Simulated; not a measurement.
A junction of AlN and GaN (wurtzite type) with the (10-10) plane, the lattice of GaN, plain interfaces has a valence offset of +0.64 eV and a conduction offset of -1.19 eV (GaN less AlN; cell of 4/4 layers).

Plane-wave PAW runs of the program at 420 eV without spin–orbit coupling: superlattices relaxed at PBE give the line-up of the potential, and HSE06 the edges of the strained bulks, on coarser meshes and at the points of PBE's edges. Conduction edges are the lowest valleys, and lattices are PBE's, which mostly lie over measured ones. Materials are held in the type named, stable or not, and perovskites are cubic and untilted by symmetry.

The pair is picked from cases where an offset moves by 0.05 eV or more; larger jumps than 0.2 eV per 1 % of strain, or 0.6 eV, are left out as doubtful line-ups.

### Question
How do they change on going to the lattice of SiC, all else kept?

### Answer
The valence offset moves by +0.35 eV to +0.99 eV, and the conduction offset moves by -0.12 eV to -1.31 eV.
